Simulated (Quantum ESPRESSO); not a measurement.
Output of a Quantum ESPRESSO run (abridged):

```
     Message from routine setup:
     using ibrav=0 with symmetry is DISCOURAGED, use correct ibrav instead
     G-vector sticks info
     --------------------
     sticks:   dense  smooth     PW     G-vecs:    dense   smooth      PW
     Sum        1153     933    261                29423    21247    3191

     bravais-lattice index     =            0
     lattice parameter (alat)  =       8.5235  a.u.
     unit-cell volume          =     619.2418 (a.u.)^3
     number of atoms/cell      =            5
     number of atomic types    =            3
     number of electrons       =        40.00
     number of Kohn-Sham states=           24
     kinetic-energy cutoff     =      40.0000  Ry
     charge density cutoff     =     200.0000  Ry
     scf convergence threshold =      1.0E-09
     mixing beta               =       0.7000
     number of iterations used =            8  plain     mixing
     Exchange-correlation= SLA  PW   PSX  PSC
                           (   1   4  10   8   0   0   0)

     crystal axes: (cart. coord. in units of alat)
               a(1) = (   1.000000   0.000000   0.000000 )
               a(2) = (   0.000000   1.000000   0.000000 )
               a(3) = (   0.000000   0.000000   1.000000 )

     reciprocal axes: (cart. coord. in units 2 pi/alat)
               b(1) = (  1.000000  0.000000  0.000000 )
               b(2) = (  0.000000  1.000000  0.000000 )
               b(3) = (  0.000000  0.000000  1.000000 )

     ./na_pbesol_v1.5.uspp.F.UPF
     Pseudo is Ultrasoft, Zval =  9.0
     Using radial grid of  819 points,  5 beta functions with:
     Q(r) pseudized with  8 coefficients,  rinner =    1.250   1.250   1.250
                                                       1.250   1.250

     ./br_pbesol_v1.4.uspp.F.UPF
     Pseudo is Ultrasoft + core correction, Zval =  7.0
     Using radial grid of  879 points,  6 beta functions with:
     Q(r) pseudized with  8 coefficients,  rinner =    1.200   1.200   1.200
                                                       1.200   1.200

     ./o_pbesol_v1.2.uspp.F.UPF
     Pseudo is Ultrasoft + core correction, Zval =  6.0
     Using radial grid of  737 points,  5 beta functions with:
     Q(r) pseudized with  8 coefficients,  rinner =    0.900   0.900   0.900
                                                       0.900   0.900

     atomic species   valence    mass     pseudopotential
     Na                9.00    22.98980     Na( 1.00)
     Br                7.00    79.90400     Br( 1.00)
     O                 6.00    15.99900     O ( 1.00)

      8 Sym. Ops. (no inversion) found

   Cartesian axes

     site n.     atom                  positions (alat units)
         1        Na     tau(   1) = (   0.0110850   0.5000000   0.5000000  )
         2        Na     tau(   2) = (   0.5000000   0.0000000   0.5000000  )
         3        Na     tau(   3) = (   0.5000000   0.5000000   0.0000000  )
         4        Br     tau(   4) = (   0.0000000   0.0000000   0.0000000  )
         5        O      tau(   5) = (   0.5000000   0.5000000   0.5000000  )

     number of k points=     6  Fermi-Dirac smearing, width (Ry)=  0.0015
                       cart. coord. in units 2pi/alat
        k(    1) = (   0.0000000   0.0000000   0.0000000), wk =   0.0740741
        k(    2) = (   0.0000000   0.0000000   0.3333333), wk =   0.2962963
        k(    3) = (   0.0000000   0.3333333   0.3333333), wk =   0.2962963
        k(    4) = (   0.3333333   0.3333333   0.3333333), wk =   0.5925926
        k(    5) = (   0.3333333   0.0000000   0.0000000), wk =   0.1481481
        k(    6) = (   0.3333333  -0.3333333   0.0000000), wk =   0.5925926

     Dense  grid:    29423 G-vectors     FFT dimensions: (  40,  40,  40)

     Smooth grid:    21247 G-vectors     FFT dimensions: (  36,  36,  36)

     Initial potential from superposition of free atoms

     starting charge      39.9807, renormalised to      40.0000

     Self-consistent Calculation

     iteration #  1     ecut=    40.00 Ry     beta= 0.70
     Davidson diagonalization with overlap
     ethr =  1.00E-02,  avg # of iterations =  6.3

     total energy              =    -358.01488096 Ry
     estimated scf accuracy    <       1.12990314 Ry

     iteration #  2     ecut=    40.00 Ry     beta= 0.70
     Davidson diagonalization with overlap
     ethr =  2.82E-03,  avg # of iterations =  4.3

     total energy              =    -357.52061620 Ry
     estimated scf accuracy    <       5.52896498 Ry

     iteration #  3     ecut=    40.00 Ry     beta= 0.70
     Davidson diagonalization with overlap
     ethr =  2.82E-03,  avg # of iterations =  3.7

     total energy              =    -358.60629722 Ry
     estimated scf accuracy    <       0.10627575 Ry

   [... 8 blocks of this kind left out ...]

     iteration # 12     ecut=    40.00 Ry     beta= 0.70
     Davidson diagonalization with overlap
     ethr =  1.79E-10,  avg # of iterations =  4.8

     total energy              =    -358.59115605 Ry
     estimated scf accuracy    <          2.3E-09 Ry

     iteration # 13     ecut=    40.00 Ry     beta= 0.70
     Davidson diagonalization with overlap
     ethr =  5.77E-12,  avg # of iterations =  4.2

     End of self-consistent calculation

          k = 0.0000 0.0000 0.0000 (  2601 PWs)   bands (ev):

   -46.3992 -46.3827 -46.3796 -18.5901 -18.5886 -18.5886 -18.5501 -18.5478
   -18.5478 -18.3557 -18.3557 -18.3533 -11.2696 -10.7758   0.7889   0.7891
     0.7891   3.5175   3.5175   3.5210   5.5171   8.3972   8.3981  12.5920

          k = 0.0000 0.0000 0.3333 (  2657 PWs)   bands (ev):

   -46.3953 -46.3861 -46.3800 -18.5823 -18.5774 -18.5755 -18.5569 -18.5546
   -18.5486 -18.3921 -18.3613 -18.3565 -11.1661 -10.7547   0.1300   0.8810
     0.8814   2.8554   3.3830   3.3867   7.1518   8.8425   9.5194  11.5759

   [... 4 blocks of this kind left out ...]

     the Fermi energy is     4.4401 ev

!    total energy              =    -358.59115605 Ry
     estimated scf accuracy    <          5.4E-10 Ry
     smearing contrib. (-TS)   =       0.00000000 Ry
     internal energy E=F+TS    =    -358.59115605 Ry

     The total energy is F=E-TS. E is the sum of the following terms:
     one-electron contribution =    -244.71828553 Ry
     hartree contribution      =     135.33063713 Ry
     xc contribution           =     -69.46432478 Ry
     ewald contribution        =    -179.73918286 Ry

     convergence has been achieved in  13 iterations

     Forces acting on atoms (cartesian axes, Ry/au):

     atom    1 type  1   force =    -0.01300738    0.00000000    0.00000000
     atom    2 type  1   force =     0.00192353    0.00000000    0.00000000
     atom    3 type  1   force =     0.00192353    0.00000000    0.00000000
     atom    4 type  2   force =     0.00046262    0.00000000    0.00000000
     atom    5 type  3   force =     0.00869769    0.00000000    0.00000000

     Total force =     0.015889     Total SCF correction =     0.000002

          total   stress  (Ry/bohr**3)                   (kbar)     P=       11.52
   0.00008386   0.00000000   0.00000000           12.34        0.00        0.00
   0.00000000   0.00007553   0.00000000            0.00       11.11        0.00
   0.00000000   0.00000000   0.00007553            0.00        0.00       11.11

   JOB DONE.
```

### Question
What input produced this log?

### Answer
Other spellings and defaults could give the same log, and not every line can be read from it. The input that was run (DFT, PBEsol, plane waves, GBRV 1.5 ultrasoft (PBESOL) pseudopotentials):

```fortran
&CONTROL
    calculation = 'scf'
    outdir = './tmp/'
    pseudo_dir = './'
    tprnfor = .true.
    tstress = .true.
/
&SYSTEM
    ibrav = 0
    nat = 5
    ntyp = 3
    ecutwfc = 40
    ecutrho = 200
    occupations = 'smearing'
    smearing = 'fermi-dirac'
    degauss = 0.00147
/
&ELECTRONS
    conv_thr = 1.0d-9
/
ATOMIC_SPECIES
Na    22.9898  na_pbesol_v1.5.uspp.F.UPF
Br    79.9040  br_pbesol_v1.4.uspp.F.UPF
O     15.9990  o_pbesol_v1.2.uspp.F.UPF
CELL_PARAMETERS {angstrom}
   4.51046400     0.00000000     0.00000000
   0.00000000     4.51046400     0.00000000
   0.00000000     0.00000000     4.51046400
ATOMIC_POSITIONS {crystal}
Na    0.01108500    0.50000000    0.50000000
Na    0.50000000    0.00000000    0.50000000
Na    0.50000000    0.50000000    0.00000000
Br    0.00000000    0.00000000    0.00000000
O     0.50000000    0.50000000    0.50000000
K_POINTS {automatic}
3 3 3  0 0 0
```

The starting cell comes from a database of computed structures (which also holds hypothetical and non-ambient phases and stackings), without a prior relaxation at this level. Its lattice was rescaled by up to half a per cent. One atom was moved a little off its site on purpose.
